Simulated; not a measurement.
Input and output of a self-consistent single point for ScAu₄ (I4/m, 5 atoms in the cell) (unnamed code).

Method: PBEsol with spin-orbit coupling, PAW files made with PBE (plane waves; the unnamed code).

```
CELL_PARAMETERS angstrom
     -3.30473     3.30473     2.03300
      3.30473    -3.30473     2.03300
      3.30473     3.30473    -2.03300
ATOMIC_POSITIONS crystal
  Sc 0.00000 0.00000 0.00000
  Au 0.79718 0.60235 0.39953
  Au 0.20282 0.39765 0.60047
  Au 0.60235 0.20282 0.80517
  Au 0.39765 0.79718 0.19483
```

Reference input (self-consistent single point, DFT, PBEsol, plane waves, PAW files made with PBE): kpoints.mp_grid.grid = 6 6 6; hamiltonian.xc = pbesol; hamiltonian.pseudopotentials = {kind: paw} (the program's default PAW files); scf.occupations.method = fermi_dirac; scf.occupations.width = 0.0073 Ry. This run's input differs from it in these lines:

Unnamed-code input:
```diff
@@ -15,3 +15,6 @@
   xc: pbesol
-  pseudopotentials: { paw: { folder: ./paw }, kind: paw }
+  pseudopotentials: { paw: { folder: ./paw }, kind: paw_fr }
+magnetization:
+  noncollinear: true
+  spin_orbit: true
 scf:
```

Output, abridged:

```
SCF iter   1: F=—  HF=-54314.573482 eV  |F-HF|=—  |Δ(HF+E_count)|=         —  Δρ=3.83e-1  dr2=2.83e2  dr2_m=0.00e0 (ungated)  ethr=3.10e-3  |M|=0.00e0 ∫|m|=0.00e0 μB  |m|>n=0.0e0 m-floor=0.0e0 τ_xc=0.0e0  β_m=0.30  ⟨swp⟩=6.2  Hψ=8536  notcnv=0  defer=50
all-band conjugate gradients solve this SCF's bands
preconditioner: auto → Kerker (q_TF=auto, 2.719 Å⁻¹)
spin=Noncollinear: Kerker preconditioning applied to the charge; magnetization (m_x, m_y, m_z) channels mix plain (no charge-response kernel on spin).
   [... lines left out ...]
SCF iter   9: F=—  HF=-54297.003757 eV  |F-HF|=—  |Δ(HF+E_count)|=   1.59e-4  Δρ=3.50e-5  dr2=2.27e-6  dr2_m=0.00e0 (ungated)  ethr=1.04e-7  |M|=0.00e0 ∫|m|=0.00e0 μB  |m|>n=0.0e0 m-floor=0.0e0 τ_xc=0.0e0  β_m=0.99  ⟨swp⟩=2.2  Hψ=2570  notcnv=0  defer=148
SCF iter  10: F=-54297.003756 eV  HF=-54297.003756 eV  |F-HF|=4.58e-9  |Δ(HF+E_count)|=   4.26e-7  Δρ=4.46e-6  dr2=1.29e-8  dr2_m=0.00e0 (ungated)  ethr=1.15e-10  |M|=0.00e0 ∫|m|=0.00e0 μB  |m|>n=0.0e0 m-floor=0.0e0 τ_xc=0.0e0  ⟨swp⟩=9.8  Hψ=8233  notcnv=0
SCF 1 converged in 10 iterations: F = -54297.003756 eV  dr2 = 1.29e-8
Magnetization: |M| = 0.0000 μB,  M = (+0.0000, +0.0000, +0.0000) μB
Absolute magnetization: 0.0000 μB (∫|m|)
  site 0: m = (+0.0000, +0.0000, +0.0000) μB, |m| = 0.0000 μB  (R = 1.20 Å)
  site 1: m = (+0.0000, +0.0000, +0.0000) μB, |m| = 0.0000 μB  (R = 1.19 Å)
  site 2: m = (+0.0000, +0.0000, +0.0000) μB, |m| = 0.0000 μB  (R = 1.19 Å)
  site 3: m = (+0.0000, +0.0000, +0.0000) μB, |m| = 0.0000 μB  (R = 1.19 Å)
  site 4: m = (+0.0000, +0.0000, +0.0000) μB, |m| = 0.0000 μB  (R = 1.19 Å)
Free energy (F): -54297.003756 eV
Internal energy: -54296.945801 eV  (E = F + TS)
E sigma→0 (E₀):  -54296.974779 eV
Entropy (-TS):   -0.057955 eV (-11.591 meV/atom)
Fermi energy:    18.381561 eV
--- Forces (eV/Å), atoms counted from 1 ---
   [... lines left out ...]
  atom   5  Au     0.02240026     0.01904371    -0.00000000
--- Stress (GPa, compression-positive) ---
       -5.596251       0.000000      -0.000000
       -0.000000      -5.596251       0.000000
        0.000000       0.000000      -5.514789
  P = ⅓ Tr σ = -5.5691 GPa (-55.691 kbar)
  The stress holds the Pulay correction. Without it, at fixed plane waves, as pw.x and ABINIT print it: P = -5.8012 GPa
```

The run converged in 10 iterations. Against the reference run the pressure goes from -4.38 to -5.57 GPa and the largest force goes from 0.018 to 0.029 eV/Å.

The starting cell comes from a database of computed structures (which also holds hypothetical and non-ambient phases and stackings), without a prior relaxation at this level. With a pressure of about -6 GPa the cell is away from its equilibrium volume at this level. The unnamed code's pressure includes its estimate of the finite-basis (Pulay) stress.

Cost on one core of a shared machine: roughly 2 min.
